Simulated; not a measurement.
Consider a (110) superlattice of 7 layers of MgS and 5 of ZnSe (both in the zinc blende type), in-plane lattice that of MgS; the cell holds Mg7S7Zn5Se5 (MgS held in this type, which need not be the stable form). Offsets are the edge of ZnSe less that of MgS.

Methods: PBE (plane waves to 420 eV, PAW); HSE06 (plane waves to 420 eV, PAW). Geometries and values that name no level are of the first. No spin–orbit coupling; PBE gaps are too small against experiment. Its k-point mesh 6×4×1, Fermi–Dirac width 0.01 eV. HSE06 ran on meshes of its own (5×4×5); its edges and gaps are taken over the mesh and over extra points off it, mostly where PBE has its edges.

Question: Predict its period, gap and band alignment.

Answer: 
| Property | Value |
|---|---|
| period | 24.27 Å |
| in-plane lattice vector | 4.029 Å |
| strain of bulk ZnSe held on this lattice, in plane and along the normal | -0.60 %, then +0.45 % |
| PBE gap of the superlattice over the mesh and listed points off it | 1.66 eV |
| valence offset, ZnSe less MgS (PBE) | +1.33 eV |
| valence offset, ZnSe less MgS (HSE06 edges on the PBE line-up) | +1.42 eV |
